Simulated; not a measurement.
## BeTe under a change: biaxial strain +1.50 %, plane normal [001], relaxed out of plane

The parent structure is BeTe in the zinc blende structure (space group F-43m, No. 216; a = 5.6043 Å). Axes: x, y, z lie along the cube axes.

Perturbation: biaxial strain +1.50 %, plane normal [001], relaxed out of plane (Cartesian); in-plane vectors clamped, the third vector and the atoms free.

Computed with PBEsol/PAW, scalar-relativistic without spin-orbit coupling. Γ-centred 10×10×10 mesh, Fermi–Dirac width 0.05 eV.

Volume per atom: 22.39 Å³ (base 22.00 Å³)
Space group: I-4m2 (No. 119) (base F-43m (No. 216))
Shortest interatomic distance: 2.441 Å (base 2.427 Å)
Energy relative to the base (free energy F): +3.2 meV/atom
Pressure (mean of the normal stresses, compression positive): -10.2 kbar (base 0.1 kbar)
Band gap: 1.67 eV (base 1.84 eV)
Gap character: indirect, Γ → M
Smallest direct gap: 3.50 eV (base 3.61 eV)
Electron mass: 1.5 mₑ along k, 0.26 mₑ across (at M, the cubic X point along the plane normal) (base 1.4 mₑ along k, 0.25 mₑ across (at X))
Valence-band top at Γ (three highest levels, from the VBM): 0.00, -0.14, -0.14 eV (base 0.00, 0.00, 0.00 eV)
Out-of-plane strain: -1.22 %
Ratio −ε⊥/ε∥: 0.81

Final structure (turned so that z lies along the plane normal):

```
CELL_PARAMETERS angstrom
      4.02231     0.00000     0.00000
      0.00000     4.02231     0.00000
      2.01115    -2.01115     2.76809
ATOMIC_POSITIONS crystal
  Be 0.00000 0.00000 0.00000
  Te 0.75000 0.75000 0.50000
```

Cost of the whole job for the changed cell (relaxation, final SCF and bands): about 30 core-seconds (a rough figure).

Spin-orbit coupling, missing from the scalar runs, can matter with Te. Effective masses come from finite differences of ±0.01 Å⁻¹. Along k means along the line from Γ to the band edge. Stability against distortions was not tested. Labels are those of the standard path for the cell's own space group.
